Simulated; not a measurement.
Metal–F bond length (Å) in related cells

A. BeF2 (P3₁21)
B. MgF2 (rutile, P4₂/mnm)
C. CaF2 (fluorite, Fm-3m)

Computed with an electronic-structure code (plane waves, PAW), the program's default PAW set. Each column's cells are at rest at that level. Cells are local rest points, mostly with their start's symmetry. Atoms count as bonded under 1.18 times the sum of their covalent radii (1.35 for H and a metal); two metal atoms count in their first shell alone, and not where both have two or more other neighbours (but for close pairs of Ga, In, Hg or Tl). Mean, with the range where bonds differ.

```tsv
system	PBE	r2SCAN (own geometry)
A	1.564	1.548 (1.546 to 1.551)
B	2.021 (2.017 to 2.024)	1.990 (1.980 to 1.995)
C	2.387	2.355
```

With PBE the value is lowest for A and highest for C. With r2SCAN (own geometry) the value is lowest for A and highest for C.

The program is a first-principles code.
